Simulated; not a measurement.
# Hf interstitial in silicon

Calculation: PBE, PAW (plane waves to 420 eV). Cell: 64 sites, 2×2×2 repeats of a cell of 8 atoms; final energies on a 2×2×2 shifted mesh. Site at the start: void with 4Si nearest. Finite-size correction: monopole term and site-potential alignment. Dielectric constants: PBE linear response of the host. Host gap at this level: 0.61 eV. Finite-size and sampling errors can reach tenths of an eV here. PBE underestimates the host's gap, which shifts levels and can delocalise carriers. Spin–orbit coupling is left out, which matters for these heavy elements. Only low spin was tried: charges 0 and +2 without spin polarisation, +1 and −1 from a moment of 1 μB. States of higher spin could lie lower, which would also lower the neutral formation energy.

Formation energies E_f are given with the Fermi level at the valence-band maximum. Chemical conditions: impurity bounded by its compound with the host (Δμ(Hf) = -1.63 eV, bounded by HfSi (Pnma); only phases computed here count, gases as isolated molecules at 0 K). Reference phases: Hf: hcp Hf.

The name describes the start; the neighbours show where the atoms ended.

Charges with a result: +2, +1, 0, −1. Others weren't obtained, and one of them could lie lower, also by skipping a charge.

```
charge         moment (μB)  largest move off a lattice site (Å)  neighbours of the last Hf atom of the defect at the end (Å)  image correction with alignment (eV)  E_f, impurity bounded by its compound with the host (eV)
------  ------------------  -----------------------------------  -----------------------------------------------------------  ------------------------------------  --------------------------------------------------------
+2†     not spin-polarised                                 0.17                           Si 2.53, Si 2.53, Si 2.53, Si 2.53                                  1.26                                                         –
+1†                    1.0                                 0.20                           Si 2.50, Si 2.53, Si 2.55, Si 2.56                                  0.51                                                         –
0†      not spin-polarised                                 0.21                           Si 2.50, Si 2.50, Si 2.56, Si 2.56                                  0.00                                                      3.93
−1†                    1.0                                 0.17                           Si 2.51, Si 2.51, Si 2.54, Si 2.54                                 -0.28                                                         –
```

† Not settled in this cell, so no level is given: charge +2: a level filled in part, carriers not clearly localised, level within 0.1 eV of a band edge or past it; charge +1: carriers not clearly localised; charge 0: carriers not clearly localised; charge −1: carriers not clearly localised, level within 0.1 eV of a band edge or past it.
